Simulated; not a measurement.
## A computed series for K2Se: response to strain

Start from K₂Se in the anti-fluorite structure (space group Fm-3m, No. 225; a = 7.6097 Å). Axes: x, y, z lie along the cube axes.

Strains are applied to the cell and any free atomic positions relax.

Calculations: Kohn–Sham DFT with the PBEsol functional, run with PAW and 420 eV plane waves, scalar-relativistic without spin-orbit coupling.

Notes on the quantities. energy relative to the base: free energy F; pressure: mean of the normal stresses, compression positive.

| change | energy relative to the base | gap character | pressure | band gap | shortest interatomic distance |
|---|---|---|---|---|---|
| base | 0 meV/atom | – | 0.01 GPa | 2.11 eV | 3.295 Å |
| uniaxial strain ε_zz = −3.00 % | +3.3 meV/atom | indirect, X → Γ | 0.57 GPa | 2.15 eV | 3.262 Å |
| uniaxial strain ε_zz = −2.50 % | +2.3 meV/atom | indirect, X → Γ | 0.47 GPa | 2.14 eV | 3.268 Å |
| uniaxial strain ε_zz = −2.00 % | +1.5 meV/atom | indirect, X → Γ | 0.37 GPa | 2.14 eV | 3.273 Å |
| uniaxial strain ε_zz = −1.00 % | +0.4 meV/atom | indirect, X → Γ | 0.19 GPa | 2.12 eV | 3.284 Å |
| uniaxial strain ε_zz = −0.50 % | +0.1 meV/atom | indirect, X → Γ | 0.10 GPa | 2.12 eV | 3.290 Å |
| uniaxial strain ε_zz = +0.50 % | +0.1 meV/atom | indirect, M → Γ | -0.08 GPa | 2.10 eV | 3.301 Å |
| uniaxial strain ε_zz = +1.50 % | +0.8 meV/atom | indirect, M → Γ | -0.24 GPa | 2.07 eV | 3.312 Å |
| uniaxial strain ε_zz = +2.00 % | +1.3 meV/atom | indirect, M → Γ | -0.32 GPa | 2.05 eV | 3.317 Å |
| uniaxial strain ε_zz = +2.50 % | +2.1 meV/atom | indirect, M → Γ | -0.40 GPa | 2.04 eV | 3.323 Å |

Whether these cells are dynamically stable was not tested. Labels are those of the standard path for the cell's own space group.
